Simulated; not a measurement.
BaTiO$_{3}$ under load (space group P4mm), PBEsol with spin-orbit coupling, rigid bands. Condition of this run: biaxial strain xx = yy = +3 %, z clamped with spin-orbit coupling, applied after the relaxation, with the atoms not relaxed again under the strain. Band gap 1.76 eV, N_c = 3.27e19 cm⁻³ and N_v = 1.40e20 cm⁻³ at 300 K, conductivity masses along x (a = (4.07, 0.00, 0.00) Å; b = (0.00, 4.07, 0.00) Å; c = (0.00, 0.00, 4.04) Å) of 0.471 mₑ (electrons) and 1.13 mₑ (holes). Take k_BT = 0.02585 eV.

What thermal injection velocity √(2k_BT/πm) limits a ballistic channel along the direction named?

7.84e6 cm/s for electrons and 5.06e6 cm/s for holes, a ratio of √(m_h/m_e) = 1.55, for dilute carriers.

A film of it is 3 nm thick, with its normal along the direction named. Estimate the confinement energies in an infinite well.

ħ²π²/(2m t²) = 0.376 eV·nm²/(m/mₑ × t²) gives 88.7 meV for electrons and 37.0 meV for holes, so the gap would widen to about 1.89 eV. Finite barriers and nonparabolic bands lower this, and with several valleys or bands the heaviest mass along the normal sets the lowest level, not this average.

Find the intrinsic carrier density and the intrinsic Fermi level.

n_i = √(N_c N_v) exp(−E_g/2k_BT) = 6.77e19 × exp(−34.04) = 1.1e5 cm⁻³. The level lies (k_BT/2) ln(N_v/N_c) = 19 meV from mid-gap (positive towards the conduction band). Each 0.1 eV added to the gap lowers n_i by a factor of 6.9.

Rigid bands with the computed gap, which PBEsol makes much too small in this oxide, so the real intrinsic density is far lower; masses take one relaxation time for all states.
